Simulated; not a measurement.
# Competing hops of interstitial Na in rock-salt NaCl, charge state +1

System: interstitial Na in rock-salt NaCl (charge state +1). These are PBE, PAW (plane waves to 420 eV) values and carry that method's errors.

Cell of 64 host sites held at the relaxed PBE lattice; the Γ point alone; Fermi-Dirac width 0.01 eV, spin-restricted; finite-size errors left in. Energies are static. The charge state is imposed; whether it is stable for some Fermi level was not computed. Sites that were not tried may lie lower.

Barriers: single points on a 2×2×2 k-point mesh shifted by half a step at the bands' geometries.

| Route | Start site over the lowest site run (eV) | Hop (Å) | Forward barrier (eV) | Backward barrier (eV) | Neighbours of the farthest-moving Na at the start (both routes leave from the same kind of site) | Neighbours at the saddle | Saddle order | Forward, on the band's own sampling (eV) |
|---|---|---|---|---|---|---|---|---|
| several atoms move together: a lattice Na moves into an interstitial site and the interstitial Na takes its place | 0.00 | 2.00 | 0.24 | 0.24 | 3 Cl at 2.65, Cl at 3.16, 2 Cl at 3.17; Na at 2.93 Å | 3 Cl at 2.51, Cl at 3.04; 4 Na at 3.15 Å | not checked, on a symmetry element | 0.24 |
| the interstitial Na itself moves to the next interstitial site, while its neighbours give way | 0.00 | 2.83 | 0.45 | 0.45 | 4 Cl at 2.52; 4 Na at 2.93 Å | 2 Cl at 2.43, 2 Cl at 3.14; Na at 2.74, Na at 2.78 Å | not checked, on a symmetry element | 0.44 |

Paths come from nudged elastic bands with a climbing image. Of the routes that converged and passed our checks, the lowest saddle point lies 0.24 eV above the lowest of the sites run (several atoms move together, Na the farthest); a split start relaxed to the same kind of site as the start in the void. Other sites and other routes may lie lower. A band can be held on a symmetry element, so unchecked saddle points there may be too high.

The whole set of runs took very roughly 0.8 core-hours.
